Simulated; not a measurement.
(AlP)7/(ZnSe)7 zinc blende (110) superlattice on AlP, space group Pmm2.

The geometry comes from a PBE relaxation.

```
CELL_PARAMETERS angstrom
      3.89517     0.00000     0.00000
      0.00000     5.50745     0.00000
      0.00000     0.00000    28.24262
ATOMIC_POSITIONS crystal
  Al 0.00000 0.00047 0.00202
  P  0.50000 0.24182 0.00028
  Al 0.50000 0.48896 0.06905
  P  0.00000 0.73849 0.06896
  Al 0.00000 0.98965 0.13797
  P  0.50000 0.23953 0.13807
  Al 0.50000 0.48936 0.20694
  P  0.00000 0.73940 0.20694
  Al 0.00000 0.98965 0.27592
  P  0.50000 0.23953 0.27582
  Al 0.50000 0.48896 0.34484
  P  0.00000 0.73849 0.34493
  Al 0.00000 0.00047 0.41186
  P  0.50000 0.24182 0.41360
  Zn 0.50000 0.48575 0.48119
  Se 0.00000 0.76141 0.48544
  Zn 0.00000 0.00764 0.55925
  Se 0.50000 0.27077 0.55860
  Zn 0.50000 0.50502 0.63281
  Se 0.00000 0.76878 0.63291
  Zn 0.00000 0.00551 0.70694
  Se 0.50000 0.26913 0.70694
  Zn 0.50000 0.50502 0.78108
  Se 0.00000 0.76878 0.78097
  Zn 0.00000 0.00764 0.85463
  Se 0.50000 0.27077 0.85529
  Zn 0.50000 0.48575 0.93270
  Se 0.00000 0.76141 0.92844
```

Method: HSE06 (plane waves to 420 eV, PAW). Spin–orbit coupling is left out. Its k-point mesh 4×3×1, Fermi–Dirac width 0.01 eV. HSE06 ran on meshes of its own (4×3×1); its edges and gaps are taken over the mesh and over extra points off it, mostly where PBE has its edges.

Task: List the levels next to the gap at (0.000, 0.000, 0.500) of this cell's own (folded) zone, from the top of the valence band (the table ends after a fixed count of bands, which can cut a degenerate set).

Result: 
```json
[
 {"band": "v4", "E − E_v (eV)": "-0.156"},
 {"band": "v3", "E − E_v (eV)": "-0.129"},
 {"band": "v2", "E − E_v (eV)": "-0.057"},
 {"band": "v1", "E − E_v (eV)": "-0.001"},
 {"band": "c1", "E − E_v (eV)": "2.511"},
 {"band": "c2", "E − E_v (eV)": "2.822"},
 {"band": "c3", "E − E_v (eV)": "2.965"},
 {"band": "c4", "E − E_v (eV)": "3.394"}
]
```
